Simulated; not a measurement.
A structure of (Sb,Bi)2Se3 alloy cell BiSb7Se12 (stibnite start) off equilibrium:

```yaml
crystal:
  lattice:
    - [0.00000, 4.01871, 0.00000]
    - [0.00000, 0.00000, 11.70077]
    - [12.34634, 0.00000, 0.00000]
  atoms:
    - { symbol: Sb, position: [0.75000, 0.03809, 0.14032] }
    - { symbol: Bi, position: [0.25000, 0.96191, 0.85968] }
    - { symbol: Sb, position: [0.25000, 0.53809, 0.35968] }
    - { symbol: Sb, position: [0.75000, 0.46191, 0.64032] }
    - { symbol: Sb, position: [0.25000, 0.32959, 0.03381] }
    - { symbol: Sb, position: [0.75000, 0.67041, 0.96619] }
    - { symbol: Sb, position: [0.75000, 0.82959, 0.46619] }
    - { symbol: Sb, position: [0.25000, 0.17041, 0.53381] }
    - { symbol: Se, position: [0.75000, 0.12753, 0.94835] }
    - { symbol: Se, position: [0.25000, 0.87247, 0.05165] }
    - { symbol: Se, position: [0.25000, 0.62753, 0.55165] }
    - { symbol: Se, position: [0.75000, 0.37247, 0.44835] }
    - { symbol: Se, position: [0.25000, 0.19210, 0.20533] }
    - { symbol: Se, position: [0.75000, 0.80790, 0.79467] }
    - { symbol: Se, position: [0.75000, 0.69210, 0.29467] }
    - { symbol: Se, position: [0.25000, 0.30790, 0.70533] }
    - { symbol: Se, position: [0.75000, 0.05410, 0.62735] }
    - { symbol: Se, position: [0.25000, 0.94590, 0.37265] }
    - { symbol: Se, position: [0.25000, 0.55410, 0.87265] }
    - { symbol: Se, position: [0.75000, 0.44590, 0.12735] }
```

The numbers are results of PBE+D3(BJ) (plane waves to 420 eV, PAW), not measurements. Spin–orbit coupling is left out. Its k-point mesh 6×2×2, Fermi–Dirac width 0.01 eV.

### Question
What forces act on the atoms (eV/Å, in the order given), and what is the pressure?

### Answer
| atom | Fx | Fy | Fz |
|---|---|---|---|
| Sb1 | 0.159 | 0.000 | -0.170 |
| Bi2 | -0.866 | 0.000 | 0.700 |
| Sb3 | -0.156 | 0.000 | -0.120 |
| Sb4 | 0.151 | 0.000 | 0.166 |
| Sb5 | -0.254 | 0.000 | -0.038 |
| Sb6 | 0.238 | 0.000 | 0.060 |
| Sb7 | 0.248 | 0.000 | -0.083 |
| Sb8 | -0.277 | 0.000 | 0.121 |
| Se9 | 0.006 | 0.000 | 0.514 |
| Se10 | 0.987 | 0.000 | -0.515 |
| Se11 | 0.176 | 0.000 | 0.160 |
| Se12 | -0.163 | 0.000 | -0.206 |
| Se13 | 0.224 | 0.000 | -0.019 |
| Se14 | -0.504 | 0.000 | -0.515 |
| Se15 | -0.219 | 0.000 | -0.027 |
| Se16 | 0.231 | 0.000 | 0.011 |
| Se17 | 0.121 | 0.000 | -0.171 |
| Se18 | -0.118 | 0.000 | 0.152 |
| Se19 | -0.120 | 0.000 | -0.167 |
| Se20 | 0.136 | 0.000 | 0.146 |

Pressure: -0.35 GPa.
